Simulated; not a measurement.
Smallest direct gap on the k points sampled of zinc-blende InN (metastable phase) at several levels of theory

No measured value is used here.

| level (code) | value (eV) | cell (Å³/atom) |
|---|---|---|
| B3LYP (VWN-RPA form) | ___ | 16.01 |
| HSE06+SOC | 0.51 | 15.44 |
| HSE06-D3(BJ) | ___ | 15.10 |
| PBE0+SOC | 1.08 | 15.44 |
| PBE0-D3(BJ) | 1.14 | 15.13 |
| r²SCAN0 | ___ | 15.25 |
| r²SCAN50 | 3.07 | 14.96 |
| r²SCANh | 0.40 | 15.46 |
| Hartree–Fock | 7.02 | 15.53 |

Q: What belongs in the gaps?

A: 
- B3LYP (VWN-RPA form), value (eV): 0.67
- HSE06-D3(BJ), value (eV): 0.59
- r²SCAN0, value (eV): 1.33

Computed values are for a static lattice. Levels without +SOC have no spin–orbit coupling; where heavier elements are present it shifts gaps, mostly down, and can invert bands.  Values are at the level's own relaxed cell; HSE06+SOC at a fixed cell, not relaxed at this level and not confirmed as the measured one; PBE0+SOC at a fixed cell, not relaxed at this level and not confirmed as the measured one. Cutoffs and k meshes differ between the levels. The program's density-functional and Hartree–Fock values are scalar-relativistic unless marked +SOC, with PAW data made under PBE.
